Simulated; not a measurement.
BAs under load (space group I-4m2), PBE with spin-orbit coupling, rigid bands. Condition of this run: biaxial stress in (001) of -6.4 GPa (compression positive) (the target of the relaxation). Band gap 0.70 eV, N_c = 1.15e19 cm⁻³ and N_v = 3.27e18 cm⁻³ at 300 K, conductivity masses along x (a = (0.00, 2.44, 2.36) Å; b = (2.44, 0.00, 2.36) Å; c = (2.44, 2.44, 0.00) Å) of 0.229 mₑ (electrons) and 0.269 mₑ (holes). Take k_BT = 0.02585 eV.

### Question
Find the intrinsic carrier density and the intrinsic Fermi level.

### Answer
n_i = √(N_c N_v) exp(−E_g/2k_BT) = 6.13e18 × exp(−13.54) = 8.1e12 cm⁻³. The level lies (k_BT/2) ln(N_v/N_c) = -16 meV from mid-gap (positive towards the conduction band). Each 0.1 eV added to the gap lowers n_i by a factor of 6.9.

### Question
What built-in voltage has an abrupt junction with N_A = 1e16 and N_D = 1e17 cm⁻³, all dopants ionised?

### Answer
V_bi = E_g/e − (k_BT/e) ln(N_c N_v/(N_A N_D)) = 0.70 − 0.02585 × 10.53 = 0.43 V, for the computed gap.

### Question
What thermal injection velocity √(2k_BT/πm) limits a ballistic channel along the direction named?

### Answer
1.12e7 cm/s for electrons and 1.04e7 cm/s for holes, a ratio of √(m_h/m_e) = 1.08, for dilute carriers.

Rigid bands with the computed gap; masses take one relaxation time for all states. Geometry: cell and atoms relaxed with PBEsol.
